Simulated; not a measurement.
Take Cu3N (space group Pm-3m, No. 221; a = 3.8275 Å) as the base.

(Cell as relaxed with PBE.)

Levels (PAW, earlier PAW set): PBE (420 eV, no spin-orbit coupling); PBEsol (420 eV, scalar-relativistic without spin-orbit coupling).

Each level relaxes its own structure.

| base | PBE | PBEsol |
|---|---|---|
| volume per atom | 14.02 Å³ | 13.34 Å³ |
| lattice parameter a | 382.7 pm | 376.5 pm |
| band gap | 0.23 eV | zero |

Modification: full substitution Cu → Ga, then cell and atoms are relaxed.

| quantity | PBE | PBEsol |
|---|---|---|
| shortest interatomic distance | 218.9 pm | (withheld) |
| band gap | zero | (withheld) |

Given the PBE results, estimate those of PBEsol.


- shortest interatomic distance, PBEsol: 214.2 pm
- band gap, PBEsol: zero

PBE's shortest interatomic distance lies 4.7 pm above PBEsol's (2.2 %); the two agree on the band gap. Neither level is exact; PBEsol is the comparison here, not a measurement.

Whether these cells are dynamically stable was not tested. As relaxed here, Ga3N is a hypothetical phase, not in the database extracts checked. The final runs are not spin-polarised. Gaps under 0.05 eV, about the width of the smearing, are given as zero. A zero or small gap of Cu3N can be the functional's error rather than a property of the material.
